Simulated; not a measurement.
**Several settings converged on the (111) slab of BaF2 (cut from a parent of space group no. 225; 9 atoms in the cell)**

```xyz
9
Lattice="4.3709 0.0000 0.0000 2.1855 3.7853 0.0000 0.0000 0.0000 22.9221" Properties=species:S:1:pos:R:3 pbc="T T T"
Ba     0.0000     0.0000     7.8922
Ba     2.1855     1.2618    11.4610
Ba     4.3709     2.5235    15.0299
F      4.3709     2.5235     7.0000
F      2.1855     1.2618     8.7844
F      0.0000     0.0000    10.5688
F      4.3709     2.5235    12.3532
F      2.1855     1.2618    14.1377
F      0.0000     0.0000    15.9221
```

Base method: PBE, PAW files (plane waves).

Base settings: basis.ecutwfc = 420 eV; kpoints.mp_grid.grid = 6 6 1; hamiltonian.xc = pbe; hamiltonian.pseudopotentials = {kind: paw} (the program's default PAW files); scf.occupations.method = fermi_dirac; scf.occupations.width = 0.01 eV.

The count of work is k-points × plane waves × bands × iterations; it is no time. 

**The vacuum**

The mesh stays at the base's, so the ladder's end is converged at best in this setting alone.

Only quantities that move along the ladder and can be compared are tabulated.

| vacuum between outermost atoms (Å) | free energy less the last step's (meV/atom) | largest difference of a force vector from the last step's (eV/Å) | gap on the mesh (eV) | count of work / last |
|---|---|---|---|---|
| 3.0 | -16.19 | 0.123 | 6.203 | 0.34 |
| 4.0 | -3.41 | 0.027 | 5.982 | 0.36 |
| 5.0 | -0.69 | 0.006 | 5.955 | 0.40 |
| 6.0 | -0.14 | 0.001 | 6.022 | 0.38 |
| 7.0 | -0.05 | 0.000 | 6.106 | 0.45 |
| 8.0 | 0.00 | 0.000 | 6.176 | 0.43 |
| 10.0 | 0.01 | 0.000 | 6.252 | 0.49 |
| 12.0 | -0.02 | 0.000 | 6.279 | 0.54 |
| 14.0 | 0.00 | 0.000 | 6.288 | 0.59 |
| 17.0 | -0.02 | 0.000 | 6.292 | 0.66 |
| 20.0 | -0.02 | 0.000 | 6.292 | 0.74 |
| 25.0 | -0.03 | 0.000 | 6.293 | 0.87 |
| 30.0 | 0.00 | 0.000 | 6.293 | 1.0 |

Smallest vacuum between outermost atoms (Å) that holds the gap on the mesh within 0.02 eV of the last step, with all finer ones: 12.0; the step before is off by 0.041 eV.

Smallest vacuum between outermost atoms (Å) that holds the forces within 0.005 eV/Å of the last step, with all finer ones: 6.0, at 0.38 of the last step's count of work; the step before is off by 0.006 eV/Å.

Smallest vacuum between outermost atoms (Å) that holds the free energy within 5 meV/atom of the last step, with all finer ones: 4.0, at 0.36 of the last step's count of work; the step before is off by 16 meV/atom.

**The plane-wave cutoff**

The mesh stays at the base's, so the ladder's end is converged at best in this setting alone.

Only quantities that move along the ladder and can be compared are tabulated.

```tsv
basis.ecutwfc	free energy less the last step's (meV/atom)	largest difference of a force vector from the last step's (eV/Å)	gap on the mesh (eV)	count of work / last
210 eV	4344.98	0.325	6.270	0.11
250 eV	1425.90	0.053	6.268	0.15
295 eV	347.65	0.028	6.287	0.21
355 eV	40.22	0.007	6.286	0.28
420 eV	3.21	0.000	6.288	0.36
505 eV	1.07	0.001	6.289	0.46
630 eV	0.41	0.000	6.288	0.64
840 eV	0.00	0.000	6.289	1.0
```

Coarsest basis.ecutwfc that holds the gap on the mesh within 0.01 eV of the last step, with all finer ones: 295 eV, at 0.21 of the last step's count of work; the step before is off by 0.020 eV.

Coarsest basis.ecutwfc that holds the free energy within 5 meV/atom of the last step, with all finer ones: 420 eV, at 0.36 of the last step's count of work; the step before is off by 40 meV/atom.

Coarsest basis.ecutwfc that holds the forces within 0.005 eV/Å of the last step, with all finer ones: 420 eV, at 0.36 of the last step's count of work; the step before is off by 0.007 eV/Å.

**The depth of the relaxed slab**

On a (111) slab of BaF2 (cut from a parent of space group no. 225; 3 atoms in the cell), and deeper slabs.

In this ladder: relax = atoms; relax.f_tol = 0.02 eV/Å.

Surface energy = (E_slab − N e_bulk)/2A, with e_bulk from the bulk crystal on its finest mesh (195 k-points); errors per atom of slab and bulk, whose meshes differ, grow with N.

The mesh stays at the base's, so the ladder's end is converged at best in this setting alone.

Only quantities that move along the ladder and can be compared are tabulated.

| atoms | surface energy (J/m²) | gap on the mesh (eV) | relaxation steps |
|---|---|---|---|
| 3 | 0.288 | 5.807 | 3 |
| 6 | 0.252 | 6.168 | 5 |
| 12 | 0.249 | 6.268 | 4 |
| 15 | 0.246 | 6.282 | 4 |

Smallest size that holds the surface energy within 0.02 J/m² of the last step, with all finer ones: 6; the step before is off by 0.042 J/m².

Smallest size that holds the gap on the mesh within 0.1 eV of the last step, with all finer ones: 12; the step before is off by 0.11 eV.

On the base run: the starting cell has typed, rounded lattice constants, without a prior relaxation at this level. The slab is cut from that crystal, and its faces are unrelaxed. Its lattice was rescaled by up to half a per cent. Spin polarisation is off, though cut faces can carry moments; a gap of a slab can lie between surface states.

Keys are those of the program.
